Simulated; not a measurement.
Here is the system:

```
CELL_PARAMETERS angstrom
      4.00568     0.00000     0.00000
     -2.00284     3.46902     0.00000
      2.00284    -1.15634     3.27063
ATOMIC_POSITIONS crystal
  Zn 0.00000 0.00000 0.00000
  Se 0.75000 0.25000 0.75000
```

Space group of this cell: F-43m, zinc blende. The cell is taken as given.

Computed with r2SCAN (plane waves, PAW).

The current runs along the normal of the first two printed vectors; no spin-orbit coupling. Scaled by the factor s: all lengths (ions clamped). Meshes 10×10×10 and 12×12 across the current in all rows.

```
s     mean pressure (GPa)  band gap (eV)
----  -------------------  -------------
0.98                  4.5              ?
1.00                  0.0           1.87
1.02                 -3.4           1.62
```

### Question
Take the slope of the band gap against ln s from the two given rows, extrapolate to s = 0.98, and say what the run there gives.

### Answer
Slope = (1.62 − 1.87) / ln 1.02 = -12.6 eV. The line gives 1.87 + (-12.6) × ln 0.98, about 2.1 eV. The run gives 2.14 eV, 0.01 eV over the line.
